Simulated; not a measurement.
Hf on the Al site in corundum (start: the Al site; 120-site cell, 2×2×2 Γ-centred sampling), Al-rich (Δμ(Al) = 0.00 eV, Δμ(Hf) = -0.45 eV, bounded by monoclinic HfO2; only phases computed here count, gases as isolated molecules at 0 K). These are PBE, PAW (plane waves to 420 eV) values and carry that method's errors. In charge state 0 (moment 1.0 μB) the formation energy is 3.76 eV. The extra electron isn't in a deep gap level: the cell's Fermi level (13.54 eV) lies above the bare host's conduction-band edge (13.21 eV, potentials not aligned), so this energy includes some band filling, is left uncorrected and depends on the cell size. The crystal has 4.57 × 10^22 Al sites per cm³.

Estimate the equilibrium concentration of this neutral state alone (charged states, which add to the total, are left out) at 1300 K in the dilute limit, leaving out vibrational entropy and degeneracy.

kT = 0.1120 eV; c = N exp(−E_f / kT) = 4.57 × 10^22 × exp(−33.6) ≈ 1 × 10^8 cm^-3. An error of 0.2 eV in E_f moves this by a factor of 6.
